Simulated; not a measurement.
A structure of Co-slab on NbN(111), Nb-ended-slab (a run towards one local minimum of the spacing) (layers strained to one cell; started ferromagnetic) off equilibrium:

```
CELL_PARAMETERS angstrom
      6.07017     0.00000     0.00000
     -3.03509     5.25692     0.00000
      0.00000     0.00000    34.23300
ATOMIC_POSITIONS crystal
  Nb 0.16667 0.33333 0.26290
  Nb 0.16667 0.83333 0.26290
  Nb 0.66667 0.33333 0.26290
  Nb 0.66667 0.83333 0.26290
  N  0.33333 0.16667 0.30009
  N  0.33333 0.66667 0.30009
  N  0.83333 0.16667 0.30009
  N  0.83333 0.66667 0.30009
  Nb 0.00000 0.00000 0.33728
  Nb 0.00000 0.50000 0.33728
  Nb 0.50000 0.00000 0.33728
  Nb 0.50000 0.50000 0.33728
  N  0.16667 0.33333 0.37447
  N  0.16667 0.83333 0.37447
  N  0.66667 0.33333 0.37447
  N  0.66667 0.83333 0.37447
  Nb 0.33333 0.16667 0.41166
  Nb 0.33333 0.66667 0.41166
  Nb 0.83333 0.16667 0.41166
  Nb 0.83333 0.66667 0.41166
  N  0.00000 0.00000 0.44884
  N  0.00000 0.50000 0.44884
  N  0.50000 0.00000 0.44884
  N  0.50000 0.50000 0.44884
  Nb 0.16667 0.33333 0.48603
  Nb 0.16667 0.83333 0.48603
  Nb 0.66667 0.33333 0.48603
  Nb 0.66667 0.83333 0.48603
  Co 0.80952 0.76191 0.56228
  Co 0.95238 0.19048 0.56228
  Co 0.09524 0.61905 0.56228
  Co 0.23810 0.04762 0.56228
  Co 0.38095 0.47619 0.56228
  Co 0.52381 0.90476 0.56228
  Co 0.66667 0.33333 0.56228
  Co 0.76191 0.95238 0.62055
  Co 0.90476 0.38095 0.62055
  Co 0.04762 0.80952 0.62055
  Co 0.19048 0.23810 0.62055
  Co 0.33333 0.66667 0.62055
  Co 0.47619 0.09524 0.62055
  Co 0.61905 0.52381 0.62055
  Co 0.80952 0.76191 0.67883
  Co 0.95238 0.19048 0.67883
  Co 0.09524 0.61905 0.67883
  Co 0.23810 0.04762 0.67883
  Co 0.38095 0.47619 0.67883
  Co 0.52381 0.90476 0.67883
  Co 0.66667 0.33333 0.67883
  Co 0.76191 0.95238 0.73711
  Co 0.90476 0.38095 0.73711
  Co 0.04762 0.80952 0.73711
  Co 0.19048 0.23810 0.73711
  Co 0.33333 0.66667 0.73711
  Co 0.47619 0.09524 0.73711
  Co 0.61905 0.52381 0.73711
```
Starting moments (μB, in the order of the record's atoms Nb Nb Nb Nb N N N N Nb Nb Nb Nb N N N N Nb Nb Nb Nb N N N N Nb Nb Nb Nb Co Co Co Co Co Co Co Co Co Co Co Co Co Co Co Co Co Co Co Co Co Co Co Co Co Co Co Co): 0.0 0.0 0.0 0.0 0.0 0.0 0.0 0.0 0.0 0.0 0.0 0.0 0.0 0.0 0.0 0.0 0.0 0.0 0.0 0.0 0.0 0.0 0.0 0.0 0.0 0.0 0.0 0.0 1.7 1.7 1.7 1.7 1.7 1.7 1.7 1.7 1.7 1.7 1.7 1.7 1.7 1.7 1.7 1.7 1.7 1.7 1.7 1.7 1.7 1.7 1.7 1.7 1.7 1.7 1.7 1.7.

Calculation: PBE+D3(BJ) (plane waves to 420 eV, PAW). Spin–orbit coupling is left out. Its k-point mesh 6×6×1, Fermi–Dirac width 0.05 eV. A dipole correction is on.

What forces act on the atoms (eV/Å, in the order given)?


| atom | Fx | Fy | Fz |
|---|---|---|---|
| Nb1 | 0.002 | 0.009 | 0.273 |
| Nb2 | 0.007 | -0.006 | 0.273 |
| Nb3 | 0.000 | 0.000 | 0.250 |
| Nb4 | -0.009 | -0.003 | 0.273 |
| N5 | 0.005 | 0.011 | -0.976 |
| N6 | 0.000 | 0.000 | -0.985 |
| N7 | -0.012 | -0.001 | -0.976 |
| N8 | 0.007 | -0.009 | -0.976 |
| Nb9 | 0.000 | 0.000 | 0.442 |
| Nb10 | -0.006 | 0.001 | 0.408 |
| Nb11 | 0.004 | 0.004 | 0.408 |
| Nb12 | 0.002 | -0.006 | 0.408 |
| N13 | -0.002 | 0.017 | -0.048 |
| N14 | 0.016 | -0.007 | -0.048 |
| N15 | 0.000 | 0.000 | -0.073 |
| N16 | -0.014 | -0.010 | -0.048 |
| Nb17 | -0.043 | 0.032 | -0.409 |
| Nb18 | 0.000 | 0.000 | -0.323 |
| Nb19 | -0.006 | -0.053 | -0.409 |
| Nb20 | 0.049 | 0.022 | -0.409 |
| N21 | 0.000 | 0.000 | 0.809 |
| N22 | -0.014 | -0.051 | 0.726 |
| N23 | -0.037 | 0.038 | 0.726 |
| N24 | 0.051 | 0.013 | 0.726 |
| Nb25 | -0.055 | 0.092 | 1.593 |
| Nb26 | 0.107 | 0.002 | 1.593 |
| Nb27 | 0.000 | 0.000 | 1.755 |
| Nb28 | -0.052 | -0.094 | 1.593 |
| Co29 | 0.236 | -0.171 | -1.593 |
| Co30 | -0.266 | -0.119 | -1.593 |
| Co31 | 0.043 | -0.351 | -1.589 |
| Co32 | 0.030 | 0.290 | -1.593 |
| Co33 | 0.283 | 0.213 | -1.589 |
| Co34 | -0.326 | 0.139 | -1.589 |
| Co35 | 0.000 | 0.000 | -0.631 |
| Co36 | -0.014 | -0.047 | -0.361 |
| Co37 | -0.035 | -0.037 | -0.298 |
| Co38 | 0.048 | 0.012 | -0.361 |
| Co39 | -0.034 | 0.035 | -0.361 |
| Co40 | 0.000 | 0.000 | -0.475 |
| Co41 | -0.015 | 0.048 | -0.298 |
| Co42 | 0.049 | -0.011 | -0.298 |
| Co43 | -0.005 | 0.014 | 0.324 |
| Co44 | 0.015 | -0.002 | 0.324 |
| Co45 | 0.013 | 0.003 | 0.316 |
| Co46 | -0.009 | -0.012 | 0.324 |
| Co47 | -0.009 | 0.010 | 0.316 |
| Co48 | -0.004 | -0.013 | 0.316 |
| Co49 | 0.000 | 0.000 | 0.327 |
| Co50 | -0.001 | -0.004 | 0.548 |
| Co51 | 0.000 | 0.008 | 0.541 |
| Co52 | 0.004 | 0.001 | 0.548 |
| Co53 | -0.003 | 0.003 | 0.548 |
| Co54 | 0.000 | 0.000 | 0.533 |
| Co55 | 0.007 | -0.004 | 0.541 |
| Co56 | -0.007 | -0.004 | 0.541 |
